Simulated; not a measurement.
Consider SnSe in the rock salt structure (space group Fm-3m, No. 225; a = 6.060 Å).

The values are results of PBE, PAW, 420 eV (no spin-orbit coupling), earlier PAW set, not measurements.

Before the change:

| Property | Value |
|---|---|
| Pressure | 0.0 GPa |

Perturbation: every lattice vector is stretched by 0.98 %; the atoms relax in the strained cell.

What does the calculation give for the energy relative to the base after the change?

The energy rises by 3.5 meV/atom.

What happens to the pressure?

The pressure goes from zero to -1.3 GPa.

Stability against distortions was not tested. The final runs are not spin-polarised. Gaps under 0.05 eV, about the width of the smearing, are given as zero.
